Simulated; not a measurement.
# Y on the Zr site + Y on the Zr site + O vacancy (monoclinic ZrO2 host)

These are PBE, PAW (plane waves to 420 eV) values and carry that method's errors. Details: 96-site cell; 2×2×2 shifted k-points; start: the Zr site; Zr 3.37 Å away; O(2,4-fold) 2.17 Å away; not converged in cell size; relaxed from one start, so a lower configuration may exist; flagged in the runs: a host whose relaxation on this sampling wasn't shown to rest.

Neighbours after relaxation, in Å: of the emptied site: O 2.24, Y 2.24, Zr 2.41, Zr 2.46, Zr 2.47, O 2.47, O 2.53, O 2.65; of the Y atom: O 2.14, O 2.16, O 2.18, O 2.29, O 2.30, O 2.33; of the Y atom: O 2.19, O 2.20, O 2.26, O 2.26, O 2.31, O 2.34, O 2.36.

```
charge         moment (μB)  point group  largest move off a lattice site (Å)
------  ------------------  -----------  -----------------------------------
0       not spin-polarised           C1                                 0.33
```

Point groups are those of the whole cell at tolerances of 0.03 and 0.1 Å ("near" where only the looser one holds); none is given for unsettled states.

Flagged in the runs: a host whose relaxation on this sampling wasn't shown to rest.

All states together cost very roughly 40 core-minutes.
